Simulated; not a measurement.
Cell of (MgO)7/(ZnO)5 rock salt (110) superlattice on MgO (ZnO held in this type, which need not be the stable form), with its geometry taken from a PBE run:

```xyz
24
Lattice="3.0078 0.0000 0.0000 0.0000 4.2536 0.0000 0.0000 0.0000 18.2904" Properties=species:S:1:pos:R:3 pbc="T T T"
Mg     0.0000     0.0000    -0.0122
O      0.0000     2.1268     0.0297
Mg     1.5039     2.1268     1.5092
O      1.5039     0.0000     1.5004
Mg     0.0000     0.0000     3.0061
O      0.0000     2.1268     3.0102
Mg     1.5039     2.1268     4.5124
O      1.5039     0.0000     4.5124
Mg     0.0000     0.0000     6.0187
O      0.0000     2.1268     6.0147
Mg     1.5039     2.1268     7.5156
O      1.5039     0.0000     7.5245
Mg     0.0000     0.0000     9.0370
O      0.0000     2.1268     8.9951
Zn     1.5039     2.1268    10.5504
O      1.5039     0.0000    10.5286
Zn     0.0000     0.0000    12.0976
O      0.0000     2.1268    12.1025
Zn     1.5039     2.1268    13.6576
O      1.5039     0.0000    13.6576
Zn     0.0000     0.0000    15.2176
O      0.0000     2.1268    15.2127
Zn     1.5039     2.1268    16.7648
O      1.5039     0.0000    16.7866
```

Computed with HSE06 with spin-orbit coupling (plane waves to 420 eV, PAW).  Its k-point mesh 6×4×1, Fermi–Dirac width 0.01 eV. HSE06 ran on meshes of its own (6×4×1); its edges and gaps are taken over the mesh and over extra points off it, mostly where PBE has its edges.

### Question
Give the plane-averaged electrostatic potential energy of an electron along the normal (the smooth PAW potential), about its mean over the cell.

### Answer
(z (Å), V (eV)): (0.000, -4.63); (0.293, -1.81); (0.585, 3.27); (0.878, 3.99); (1.171, -0.92); (1.610, -4.20); (1.902, 0.16); (2.195, 4.48); (2.487, 2.37); (2.780, -2.80); (3.073, -4.47); (3.365, -0.56); (3.658, 4.20); (3.951, 3.08); (4.243, -2.11); (4.682, -3.54); (4.975, 1.40); (5.268, 4.72); (5.560, 1.28); (5.853, -3.63); (6.146, -4.02); (6.438, 0.60); (6.731, 4.60); (7.023, 1.97); (7.316, -3.12); (7.755, -2.61); (8.048, 2.56); (8.340, 4.41); (8.633, -0.02); (8.926, -4.28); (9.218, -3.21); (9.511, 1.96); (9.804, 4.12); (10.096, 0.50); (10.389, -2.87); (10.828, -1.39); (11.121, 2.75); (11.413, 3.77); (11.706, -0.01); (11.998, -3.07); (12.291, -2.43); (12.584, 1.35); (12.876, 4.17); (13.169, 1.44); (13.462, -2.36); (13.901, -1.88); (14.193, 2.15); (14.486, 4.08); (14.779, 0.63); (15.071, -2.81); (15.364, -2.78); (15.657, 0.68); (15.949, 4.00); (16.242, 2.10); (16.534, -1.94); (16.973, -2.49); (17.266, 1.19); (17.559, 4.29); (17.851, 1.09); (18.144, -3.79)
